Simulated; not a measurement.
Unnamed-code run on CrGa4 (I4mm, 5 atoms in the cell): self-consistent single point.

Level of theory: LDA (PW92), default PAW files made with PBE (plane waves; the unnamed code).

The change in words: lattice scaled by 0.98; kpoints.mp_grid.grid: 8 8 8 → 4 4 4; scf.occupations.width: 0.1 eV → 0.05 eV. Reference geometry:
```xyz
5
Lattice="-2.8130 2.8130 2.8130 2.8130 -2.8130 2.8130 2.8130 2.8130 -2.8130" Properties=species:S:1:pos:R:3 pbc="T T T"
Cr     0.0000     0.0000     0.0500
Ga     1.4065     1.4065    -1.4065
Ga     1.4065    -1.4065     1.4065
Ga     1.4065     1.4065     1.4065
Ga    -1.4065     1.4065     1.4065
```

Reference input (self-consistent single point, DFT, LDA (PW92), plane waves, default PAW files made with PBE): basis.ecutwfc = 420 eV; kpoints.mp_grid.grid = 8 8 8; hamiltonian.xc = lda; hamiltonian.pseudopotentials = {kind: paw} (the program's default PAW files); scf.occupations.method = fermi_dirac; scf.occupations.width = 0.1 eV. This run's input differs from it in these lines:

Unnamed-code input:
```diff
@@ -3,5 +3,5 @@
   lattice:
-    - [-2.81303500, 2.81303500, 2.81303500]
-    - [2.81303500, -2.81303500, 2.81303500]
-    - [2.81303500, 2.81303500, -2.81303500]
+    - [-2.75677400, 2.75677400, 2.75677400]
+    - [2.75677400, -2.75677400, 2.75677400]
+    - [2.75677400, 2.75677400, -2.75677400]
   atoms:
@@ -16,3 +16,3 @@
   mp_grid:
-    grid: [8, 8, 8]
+    grid: [4, 4, 4]
 hamiltonian:
@@ -24,3 +24,3 @@
     method: fermi_dirac
-    width: 0.1
+    width: 0.05
 output:
```

Log, with long lists cut:

```
SCF iter   1: F=—  HF=-18151.883973 eV  |F-HF|=—  |Δ(HF+E_count)|=         —  Δρ=2.19e-2  dr2=4.85e-1  ethr=1.77e-3  ⟨swp⟩=6.1  Hψ=1759  notcnv=0
all-band conjugate gradients solve this SCF's bands
preconditioner: auto → Resta (q_TF=auto, 2.622 Å⁻¹)
SCF iter   2: F=—  HF=-18151.851162 eV  |F-HF|=—  |Δ(HF+E_count)|=   3.28e-2  Δρ=9.14e-3  dr2=9.36e-2  ethr=7.35e-4  ⟨swp⟩=2.0  Hψ=688  notcnv=0  defer=12
   [... lines left out ...]
SCF iter   7: F=—  HF=-18151.843953 eV  |F-HF|=—  |Δ(HF+E_count)|=   7.22e-8  Δρ=1.17e-5  dr2=1.04e-7  ethr=1.52e-10  ⟨swp⟩=8.5  Hψ=2233  notcnv=0
SCF iter   8: F=-18151.843953 eV  HF=-18151.843953 eV  |F-HF|=3.31e-10  |Δ(HF+E_count)|=   1.00e-8  Δρ=1.37e-6  dr2=1.74e-9  ethr=1.52e-10  ⟨swp⟩=3.9  Hψ=1470  notcnv=0
the last iteration of the SCF fills more bands at one k-point than at another …
SCF 1 converged in 8 iterations: F = -18151.843953 eV  dr2 = 1.74e-9
Free energy (F): -18151.843953 eV
Internal energy: -18151.836541 eV  (E = F + TS)
E sigma→0 (E₀):  -18151.840247 eV
Entropy (-TS):   -0.007412 eV (-1.482 meV/atom)
Fermi energy:    10.149524 eV
--- Forces (eV/Å), atoms counted from 1 ---
  atom   1  Cr     0.00000000     0.00000000    -0.83605681
  atom   2  Ga    -0.14058758    -0.14058758     0.20901405
  atom   3  Ga     0.14058758    -0.14058758     0.20901405
  atom   4  Ga     0.14058758     0.14058758     0.20901405
  atom   5  Ga    -0.14058758     0.14058758     0.20901405
--- Stress (GPa, compression-positive) ---
        0.375801       0.000000      -0.000000
        0.000000       0.375801       0.000000
       -0.000000       0.000000       0.243918
  P = ⅓ Tr σ = 0.3318 GPa (3.318 kbar)
  The stress holds the Pulay correction. Without it, at fixed plane waves, as pw.x and ABINIT print it: P = 0.2891 GPa
```

The run converged in 8 iterations. Against the reference run the free energy goes down by 24.7 meV/atom, the pressure goes from -5.29 to 0.33 GPa and the largest force goes from 0.710 to 0.836 eV/Å. These differences mix the compression with the change of k-mesh and smearing. The 4 × 4 × 4 mesh is coarse for this metal, so the energy change in particular should not be read as the effect of compression alone.

The starting cell comes from a database of computed structures (which also holds hypothetical and non-ambient phases and stackings), without a prior relaxation at this level. Its lattice was rescaled by up to half a per cent. One atom was moved a little off its site on purpose. For this run, on top of that: lattice scaled by 0.98. Spin polarisation is off. The unnamed code's pressure includes its estimate of the finite-basis (Pulay) stress.
